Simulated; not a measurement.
Start of a relaxation of Zn(O,Se) alloy cell Zn4O3Se (wurtzite start), prepared with a machine-learned potential:

```
CELL_PARAMETERS angstrom
      7.10691     0.00000     0.00000
      0.00000     6.00399     0.00000
      0.00000     0.00000     5.50983
ATOMIC_POSITIONS crystal
  Zn 0.00000 0.27169 0.93509
  Zn 0.50000 0.34297 0.01057
  Zn 0.29197 0.84938 0.01664
  Zn 0.70804 0.84938 0.01664
  Zn 0.29197 0.15062 0.51664
  Zn 0.70804 0.15062 0.51664
  Zn 0.50000 0.65703 0.51057
  Zn 0.00000 0.72831 0.43509
  Se 0.00000 0.31886 0.38282
  O  0.50000 0.34244 0.38036
  O  0.28089 0.84050 0.38094
  O  0.71911 0.84050 0.38094
  O  0.28089 0.15950 0.88094
  O  0.71911 0.15950 0.88094
  O  0.50000 0.65756 0.88036
  Se 0.00000 0.68114 0.88282
```

Level of theory: PBE (plane waves to 420 eV, PAW). No spin–orbit coupling. Its k-point mesh 3×4×4, Fermi–Dirac width 0.01 eV.

Held fixed: nothing of the cell; free forces relaxed under 0.03 eV/Å.

What does it relax into, and how much energy is released?

The energy falls by 0.083 eV, and the end has space group Pmc2_1, which the start had and the run cannot lower.

```
CELL_PARAMETERS angstrom
      7.02887     0.00000     0.00000
      0.00000     5.91726     0.00000
      0.00000     0.00000     5.57629
ATOMIC_POSITIONS crystal
  Zn 0.00000 0.27093 0.93329
  Zn 0.50000 0.34654 0.01573
  Zn 0.28954 0.85347 0.02090
  Zn 0.71046 0.85347 0.02090
  Zn 0.28954 0.14653 0.52090
  Zn 0.71046 0.14653 0.52090
  Zn 0.50000 0.65346 0.51573
  Zn 0.00000 0.72907 0.43329
  Se 0.00000 0.31377 0.37107
  O  0.50000 0.33539 0.38293
  O  0.27675 0.83473 0.37959
  O  0.72325 0.83473 0.37959
  O  0.27675 0.16527 0.87959
  O  0.72325 0.16527 0.87959
  O  0.50000 0.66461 0.88293
  Se 0.00000 0.68623 0.87107
```
